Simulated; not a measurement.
**Refining one setting for CdBr2 (R-3m, 6 atoms in the cell)**

```yaml
crystal:
  lattice:
    - [2.00925, 1.16004, 13.22740]
    - [-2.00925, 1.16004, 13.22740]
    - [0.00000, -2.32008, 13.22740]
  atoms:
    - { symbol: Cd, position: [0.00000, 0.00000, 0.00000] }
    - { symbol: Cd, position: [0.50000, 0.50000, 0.50000] }
    - { symbol: Br, position: [0.20608, 0.20608, 0.20608] }
    - { symbol: Br, position: [0.79392, 0.79392, 0.79392] }
    - { symbol: Br, position: [0.62725, 0.62725, 0.62725] }
    - { symbol: Br, position: [0.37275, 0.37275, 0.37275] }
```

Method of the run: PBE0, PAW files made with PBE (plane waves).

The starting cell comes from a database of computed structures (which also holds hypothetical and non-ambient phases and stackings), without a prior relaxation at this level. The program's pressure includes its estimate of the finite-basis (Pulay) stress. The shifted mesh does not hold Γ, so a gap read on it misses any band edge there.

Held fixed: basis.ecutwfc = 30.9 Ry; kpoints.mp_grid.shift = 0.5 0.5 0.5; hamiltonian.xc = pbe0; hamiltonian.pseudopotentials = {kind: paw} (the program's default PAW files); scf.occupations.method = gaussian; scf.occupations.width = 0.0037 Ry.

ΔF is the free energy per atom less that of the last row (4 4 4).

```tsv
kpoints.mp_grid.grid	ΔF (meV/atom)	pressure (GPa)	largest force (eV/Å)	gap on the mesh (eV)	k-points	iterations
1 1 1	2001.9	16.00	1.372	5.344	1	19
2 2 2	189.7	2.22	0.085	5.033	2	19
3 3 3	18.3	0.34	0.092	4.884	6	18
4 4 4	0.00	0.07	0.092	4.828	10	18
```

Gap on the mesh within 0.02 eV of the last row: only the last setting itself: the one before it still differs by 0.055 eV, so the series does not show convergence to this tolerance.

Largest force within 0.005 eV/Å of the last row: from kpoints.mp_grid.grid = 3 3 3 on; the one before it is off by 0.0073 eV/Å. Only the last setting checks this, so the series should go further.

The gap is read on the k-point mesh of the run and can differ from the gap over the whole zone at this level.

Keys are those of the program.
